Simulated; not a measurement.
Consider CsCl in the CsCl type structure (space group Pm-3m, No. 221; a = 4.205 Å). Axes: x, y, z lie along the cube axes.

All numbers come from PBE, without spin-orbit coupling.

Before the change:

| Property | Value |
|---|---|
| Valley order | Γ 5.01 eV; M along ⟨110⟩ 5.89 eV |
| Pressure | 0.01 GPa |
| Valence-band top at Γ | 0.00, 0.00, 0.00 eV |

Now apply this change: strain tensor (xx, yy, zz, yz, xz, xy) = (+0.24, +3.12, +0.24, −0.87, −1.16, +2.58) %; the atoms relax in the strained cell.

### Question
What does the calculation give for the valley order, pressure, energy relative to the base and valence-band top at Γ after the change?

### Answer
The valley order (the lowest conduction-band minima on the path, energy above the VBM, named in the base's zone) goes from Γ 5.01 eV; M along ⟨110⟩ 5.89 eV to Γ 4.83 eV; M along [110] 5.76 eV; M along [101] 5.76 eV; M along [011] 5.77 eV; the pressure (mean of the normal stresses, compression positive) decreases by 0.40 GPa (0.01 GPa → -0.39 GPa); the energy rises by 4.8 meV/atom; the valence-band top at Γ (three highest levels, from the VBM) becomes 0.00, 0.00, -0.08 eV (base: 0.00, 0.00, 0.00 eV).

The levels and masses belong to the bands next to the band gap. Whether these cells are dynamically stable was not tested.
